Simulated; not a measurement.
Start from LaCuSeO (space group P4/nmm, No. 129; a = 4.0162 Å, c = 8.6367 Å). Axes: x, y, z lie along a, b, c of the conventional cell.

One thing is altered: uniaxial stress, 0.5 GPa compression along x, with the cell and atoms free to relax against it.

Levels (PAW): PBEsol (420 eV, without spin-orbit coupling); r2SCAN (500 eV, without spin-orbit coupling); HSE06 (420 eV, no spin-orbit coupling).

At the geometry relaxed with PBEsol, these levels gave the following band gaps, in shuffled order: (a) 2.63 eV, (b) 1.80 eV, (c) 1.41 eV.

Problem. Match each gap to its level.

Solution. (a) HSE06; (b) r2SCAN; (c) PBEsol.

Single points use the geometry relaxed with PBEsol. Load acts through the strain it causes; cell and atoms are relaxed under it. Beyond what the load breaks, stability against distortions was not tested. No Hubbard U is applied. All final runs are without spin polarisation.
